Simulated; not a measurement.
## WO3: pressure series

Take WO₃ (space group P6/mmm, No. 191) as the base.

WO₃ is taken in the hexagonal space group P6/mmm (No. 191), Pearson symbol hP12. Conventional cell: a = b = 7.4423 Å, c = 3.8261 Å, α = β = 90.00°, γ = 120.00°. W on 3f is coordinated by 6 O at 1.913–1.916 Å (octahedral). O1 on 6l has 2 W at 1.916 Å (bent). O2 on 3g is surrounded by 2 W at 1.913 Å (linear). (Neighbours: up to the widest gap in distance over summed covalent radii, below 1.35, at either atom; cation-cation and far metal-metal contacts left out.)

Cell and atoms are relaxed at each pressure.

Computed with PBE, PAW, 420 eV (no spin-orbit coupling).

| P (GPa) | V (Å³/atom) |
|---|---|
| -2.00 | 15.472 |
| -1.00 | 15.382 |
| 0.29 | 15.269 |
| 0.69 | 15.235 |
| 1.50 | 15.166 |
| 3.00 | 15.042 |
| 7.50 | 14.694 |
| 10.00 | 14.514 |

A third-order Birch–Murnaghan fit to these points gives V₀ = 15.29 Å³/atom, B₀ = 176 GPa and B₀′ = 3.2. At pressure 10 GPa the volume is 94.9 % of V₀.

Between the base and pressure 10 GPa the gap moves from 0.66 eV to 0.72 eV, a mean slope of 5.8 meV/GPa.

With W present, leaving out spin-orbit coupling can change the band edges. Load acts through the strain it causes; cell and atoms are relaxed under it. Whether these cells are dynamically stable was not tested. Competing high-pressure phases were not computed.
